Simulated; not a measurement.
A periodic model of molten Ti20O40H2: The frame is taken from the liquid, at a set temperature of 2600 K (mean kinetic temperature of the stretch 2772 K), run with the CHGNet potential and a short-range wall. O atoms were pushed apart under 1.9 Å during the dynamics, to hinder bonds among them. The volume is set by the preparation, not predicted. It is a model cell: composition and starting density were chosen by hand, and all elements were melted together. Formal charges leave 2 electrons over. Levels lie close to the Fermi energy in this frame, and no moments were tried. The stretch lasted under a few ps.

```xyz
62
Lattice="9.0728 0.0000 0.0000 0.0000 9.0728 0.0000 0.0000 0.0000 9.0728" Properties=species:S:1:pos:R:3 pbc="T T T"
Ti     7.1997     2.1764     8.4293
Ti     4.1683     0.7058     5.8270
Ti     4.6257     0.6035     0.5478
Ti     5.3874     7.8641     3.8751
Ti     0.0850     5.4871     4.8217
Ti     6.4935     7.2138     0.4832
Ti     3.0580     5.9582     3.7541
Ti     5.6932     5.1460     6.2899
Ti     1.2222     0.7813     0.8199
Ti     0.1582     6.6823     7.9639
Ti     7.7124     2.5102     5.3527
Ti     2.9417     3.2933     1.8654
Ti     2.2029     4.6748     7.1079
Ti     8.5264     3.4399     1.0788
Ti     2.0208     2.6278     4.6024
Ti     0.9892     6.4639     1.5911
Ti     6.0416     4.6431     2.1482
Ti     3.7402     5.8366     8.8612
Ti     1.3063     8.3442     3.9796
Ti     5.8554     1.4118     3.3749
O      7.2870     7.3760     7.8644
O      7.0615     8.7039     4.5659
O      6.4668     3.6461     6.3344
O      5.2031     8.1440     5.7400
O      8.9296     4.3739     2.6471
O      4.7784     1.4898     7.5195
O      8.3399     2.5037     7.2050
O      2.7464     6.0826     1.6341
O      4.6851     7.6039     0.8131
O      1.8957     5.8582     5.3906
O      2.9513     1.7000     2.9013
O      2.9525     3.8769     8.9297
O      2.9978     7.8242     3.7464
O      0.0223     5.2007     0.0657
O      0.2576     2.4974     4.7694
O      7.6857     1.8844     3.2186
O      5.0658     0.1657     2.3905
O      2.8670     3.2545     6.1404
O      0.3595     7.5945     5.2691
O      6.8930     3.6479     0.2441
O      4.3961     4.6176     2.0463
O      8.7243     1.5733     0.2991
O      0.9519     0.1655     2.4813
O      0.1242     5.0855     6.7028
O      4.4905     2.4621     1.1406
O      5.9215     1.6846     5.2299
O      2.5469     0.6935     5.4775
O      3.6410     5.5919     7.0147
O      0.4535     6.8303     3.0155
O      7.0479     5.7443     5.2253
O      6.5250     0.5173     0.1095
O      6.1203     3.3382     3.3450
O      1.2833     2.6903     1.4477
O      5.5156     5.7814     8.2513
O      0.5456     8.0269     0.5042
O      6.8274     6.4746     2.3228
O      3.1548     0.3562     8.8410
O      2.3908     4.0734     3.5157
O      4.6962     5.9086     4.5094
O      2.0255     6.5689     8.4494
H      6.9590     8.2778     5.6859
H      5.4230     2.1402     7.2033
```

Method: PBE, scalar-relativistic without spin-orbit coupling (plane waves to 420 eV, PAW). Sampling: the zone centre alone; Fermi-Dirac width 0.1 eV; no spin polarisation. One k-point is coarse where levels lie close to the Fermi energy, as here: forces can move by some tenths of an eV/Å on a denser mesh.

Task: What static pressure (without the ions' kinetic part) does the frame have on this sampling and cutoff?

Result: 4.10 GPa

Task: Give the DFT forces beside those of the CHGNet potential, and the mean absolute difference of the components.

Result: 
```tsv
atom	Fx	Fy	Fz	Fx CHGNet	Fy CHGNet	Fz CHGNet
Ti1	-2.50	-5.61	-0.95	-2.95	-5.35	-1.39
Ti2	6.06	-0.92	2.39	6.84	-0.52	2.95
Ti3	1.69	2.04	-0.03	2.05	2.23	0.25
Ti4	1.61	-1.36	1.64	1.89	-1.38	0.91
Ti5	-1.51	2.30	1.01	-2.02	2.65	0.24
Ti6	-1.77	1.44	-1.42	-1.68	1.39	-1.57
Ti7	0.91	-1.37	0.86	0.42	-1.38	0.40
Ti8	0.30	3.65	-0.89	0.17	3.78	-0.73
Ti9	0.97	-0.80	0.50	1.09	-0.04	0.26
Ti10	-1.30	-0.76	-0.21	-1.19	-0.90	-0.09
Ti11	-3.96	-0.45	-0.34	-3.87	-0.38	0.06
Ti12	2.17	-1.83	-1.60	1.54	-1.81	-2.39
Ti13	-2.30	-2.01	0.20	-3.18	-2.10	0.19
Ti14	5.97	2.29	4.40	5.71	2.77	4.77
Ti15	2.28	-1.84	-0.84	2.14	-1.91	-1.17
Ti16	1.28	-3.01	-10.21	1.91	-3.77	-11.90
Ti17	2.78	-0.90	1.16	3.72	-0.57	0.16
Ti18	0.30	0.01	2.90	-0.06	0.03	3.44
Ti19	-0.48	1.70	2.13	-0.79	1.43	1.79
Ti20	3.82	4.03	0.71	4.05	3.69	0.81
O21	3.02	-0.67	1.36	2.95	-0.64	1.41
O22	-0.44	-2.38	1.05	-0.50	-2.23	1.14
O23	-0.64	-1.00	1.14	-0.42	-1.18	1.22
O24	-3.26	0.96	-0.10	-3.96	0.93	0.09
O25	-1.46	0.34	-0.72	-1.37	0.80	-0.55
O26	-0.09	-0.18	0.01	-0.46	-0.46	-0.63
O27	1.30	-0.87	-2.85	1.48	-0.90	-2.92
O28	-1.04	0.35	2.00	-0.67	0.23	2.12
O29	1.42	-1.64	-1.80	1.41	-1.73	-1.64
O30	0.99	-1.41	-2.46	1.46	-1.42	-2.34
O31	-0.02	1.29	2.64	-0.05	0.72	2.97
O32	-0.45	3.39	-1.57	-0.39	3.46	-1.57
O33	1.73	-0.90	-0.26	2.38	-0.65	-0.12
O34	-0.41	0.88	1.47	-0.55	0.62	1.74
O35	3.18	0.90	-0.27	3.02	0.46	0.03
O36	-1.01	-2.06	0.01	-1.41	-2.06	-0.35
O37	0.46	-2.26	2.03	0.24	-2.32	2.06
O38	-0.79	-0.36	-0.96	-0.51	-0.46	-0.82
O39	-1.14	-0.30	1.24	-1.19	-0.55	1.32
O40	-1.08	2.07	2.55	-1.94	2.55	2.32
O41	-1.86	2.06	-0.57	-1.94	2.34	-0.23
O42	-0.80	0.70	0.10	-0.03	0.34	0.52
O43	-0.40	1.42	-0.37	-0.47	1.22	-0.04
O44	0.68	0.39	-0.62	0.81	0.57	-0.16
O45	0.99	-2.34	-0.04	1.20	-2.39	0.18
O46	-1.79	-0.67	-0.06	-1.79	-1.29	-0.41
O47	-4.40	0.31	-1.68	-4.64	0.23	-1.44
O48	2.56	0.60	-1.42	2.90	0.77	-1.81
O49	-2.10	1.02	7.99	-3.00	1.70	9.80
O50	1.31	0.09	0.32	1.73	0.50	0.13
O51	-0.57	-0.62	-0.07	-0.54	-0.83	-0.11
O52	-0.81	2.72	-0.20	-0.88	2.39	0.04
O53	-1.42	-0.53	-1.32	-1.22	-0.80	-1.71
O54	1.19	-0.35	1.27	1.37	-0.32	0.85
O55	-0.93	-0.69	-0.90	-1.25	-0.70	-0.68
O56	-1.32	-0.06	-1.95	-1.54	-0.06	-1.25
O57	-4.99	-0.13	0.29	-5.31	-0.25	-0.13
O58	-0.37	1.43	1.07	-0.10	1.77	1.62
O59	-0.79	0.02	-0.96	-0.65	-0.15	-0.78
O60	-0.59	-0.49	-1.96	-0.25	-0.50	-2.19
H61	0.13	1.73	-4.18	0.25	1.83	-4.36
H62	-0.28	0.65	-0.72	0.08	0.62	-0.30
```
(forces in eV/Å)
Mean absolute difference 0.290 eV/Å against an r.m.s. DFT component of 2.02 eV/Å.
